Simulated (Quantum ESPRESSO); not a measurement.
Input and output of a self-consistent single point for CuZn (Pm-3m, 2 atoms in the cell) (Quantum ESPRESSO).

Computed with PBE, SSSP 1.1.2 efficiency (PBE) pseudopotentials (plane waves; Quantum ESPRESSO 7.5).

The change in words: parallel starting moments (0 0.25 μB); nspin: default → 2. Reference geometry:
```
CuZn
1.0
    2.95000     0.00000     0.00000
    0.00000     2.95000     0.00000
    0.00000     0.00000     2.95000
Zn Cu
1 1
Direct
  0.50000   0.50000   0.50000
  0.00000   0.00000   0.00000
```

Reference input (self-consistent single point, DFT, PBE, plane waves, SSSP 1.1.2 efficiency (PBE) pseudopotentials): ecutwfc = 50 Ry; ecutrho = 400 Ry; occupations = smearing; smearing = mp; degauss = 0.0073499 Ry; potentials = {Zn: Zn_pbe_v1.uspp.F.UPF, Cu: Cu_pbe_v1.2.uspp.F.UPF}; K_POINTS = automatic 11 11 11 1 1 1; conv_thr = 1e-09 Ry; mixing_beta = 0.7. This run's input differs from it in these lines:

```diff
@@ -17,2 +17,4 @@
  degauss = 0.0073499
+ nspin = 2
+ starting_magnetization(2) = 0.013
 /
```

Log, with long lists cut:

```
     Self-consistent Calculation

     iteration #  1     ecut=    50.00 Ry     beta= 0.70

     total energy              =    -858.92372778 Ry
     estimated scf accuracy    <       8.78920624 Ry

     total magnetization       =     0.01 Bohr mag/cell
     absolute magnetization    =     0.03 Bohr mag/cell

     iteration #  2     ecut=    50.00 Ry     beta= 0.70

     total energy              =    -858.89818958 Ry
     estimated scf accuracy    <      40.70306044 Ry

     total magnetization       =     0.04 Bohr mag/cell
     absolute magnetization    =     0.06 Bohr mag/cell

     iteration #  3     ecut=    50.00 Ry     beta= 0.70

   [... lines left out ...]
     absolute magnetization    =     0.01 Bohr mag/cell

   [... 10 blocks of this kind left out ...]

     iteration # 14     ecut=    50.00 Ry     beta= 0.70

     total energy              =    -865.35126486 Ry
     estimated scf accuracy    <          8.0E-09 Ry

     total magnetization       =    -0.00 Bohr mag/cell
     absolute magnetization    =     0.00 Bohr mag/cell

     iteration # 15     ecut=    50.00 Ry     beta= 0.70

     Magnetic moment per site  (integrated on atomic sphere of radius R)
     atom   1 (R=0.357)  charge= 18.5673  magn= -0.0000
     atom   2 (R=0.357)  charge= 17.7856  magn= -0.0000
     End of self-consistent calculation

     Number of k-points >= 100: set verbosity='high' to print the bands.

     the Fermi energy is    15.7063 ev

!    total energy              =    -865.35126486 Ry
     estimated scf accuracy    <          6.9E-10 Ry
     smearing contrib. (-TS)   =      -0.00002005 Ry
     internal energy E=F+TS    =    -865.35124481 Ry

     total magnetization       =    -0.00 Bohr mag/cell
     absolute magnetization    =     0.00 Bohr mag/cell

     convergence has been achieved in  15 iterations

     Forces acting on atoms (cartesian axes, Ry/au):

     atom    1 type  1   force =     0.00000000    0.00000000    0.00000000
     atom    2 type  2   force =     0.00000000    0.00000000    0.00000000

     Total force =     0.000000     Total SCF correction =     0.000000

          total   stress  (Ry/bohr**3)                   (kbar)     P=        9.78
   0.00006648   0.00000000   0.00000000            9.78        0.00        0.00
   0.00000000   0.00006648   0.00000000            0.00        9.78        0.00
   0.00000000   0.00000000   0.00006648            0.00        0.00        9.78

   JOB DONE.
```

The run converged in 15 iterations. Against the reference run the free energy is nearly the same (within 1 meV/atom) and the pressure goes from 0.84 to 0.98 GPa. The starting moment vanishes, so both runs describe the same non-magnetic state, and the shift in pressure is a numerical difference between the spin-polarised and unpolarised calculations, not an effect of magnetism.

The starting cell has typed, rounded lattice constants, without a prior relaxation at this level.

Cost on one core of a shared machine: roughly 50 s.
